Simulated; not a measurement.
A computed series for Sn: pressure series

Start from Sn in the diamond structure (space group Fd-3m, No. 227).

```yaml
crystal:
  lattice:
    - [0.00000, 3.27009, 3.27009]
    - [3.27009, 0.00000, 3.27009]
    - [3.27009, 3.27009, 0.00000]
  atoms:
    - { symbol: Sn, position: [0.00000, 0.00000, 0.00000] }
    - { symbol: Sn, position: [0.25000, 0.25000, 0.25000] }
```

Cell and atoms are relaxed at each pressure.

Calculations: PBEsol/PAW, no SOC.

Task: Only one of these has a band gap. Which?
A) pressure 2.1 GPa
B) pressure 30 GPa
C) pressure 15 GPa

Result: C, pressure 15 GPa. Computed: pressure 15 GPa: 0.21 eV; pressure 30 GPa: zero; pressure 2.1 GPa: zero

Load acts through the strain it causes; cell and atoms are relaxed under it. No phonon test of stability was made. Diamond-structure (grey) tin turns to denser white tin already near room temperature at ambient pressure, and to other dense phases under load; those were not computed, so the cells at 15 and 30 GPa are hypothetical, held in the diamond structure far past the real transition. Grey tin at ambient pressure is a zero-gap semimetal in reality too, but the functional's error can shift the pressures at which a gap opens and closes. Spin–orbit coupling, left out here, raises the valence top of Sn by about as much as the gap at 15 GPa and could close it.
